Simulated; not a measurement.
The reference is TeO2 (space group P2_12_12_1, No. 19; a = 4.9964 Å, b = 4.9993 Å, c = 7.6534 Å). Axes: x, y, z lie along a, b, c of the conventional cell.

All numbers come from PBE, no spin-orbit coupling, earlier PAW set.

Strains are applied to the cell and any free atomic positions relax; under biaxial strain the out-of-plane vector relaxes too; under stress the whole cell relaxes.

One change was made to it. Results:

| quantity | base | after |
|---|---|---|
| width of the top valence band | 0.80 eV | 0.78 eV |
| gap character | indirect, Y–Γ (60 % along) → k = (0.167, 1/3, 0) in the run's primitive reciprocal basis | indirect, Γ–X (60 % along) → k = (0.167, 1/3, 0) in the run's primitive reciprocal basis |
| volume per atom | 15.93 Å³ | 15.82 Å³ |

Which of these changes matches the shifts?
(A) biaxial strain +4.23 %, plane normal [001], relaxed out of plane
(B) uniaxial stress, 0.5 GPa compression along x
(C) uniaxial strain ε_yy = +2.56 %

B, uniaxial stress, 0.5 GPa compression along x. For comparison, the gap character in the other runs: uniaxial strain ε_yy = +2.56 % gives indirect, k = (0.167, 0, 0) in the run's primitive reciprocal basis → k = (0.167, 1/3, 0) in the run's primitive reciprocal basis; biaxial strain +4.23 %, plane normal [001], relaxed out of plane gives indirect, Γ → k = (0.167, 1/3, 0) in the run's primitive reciprocal basis.

With Te present, leaving out spin-orbit coupling can change the band edges. Stability under load was not tested beyond the relaxation.
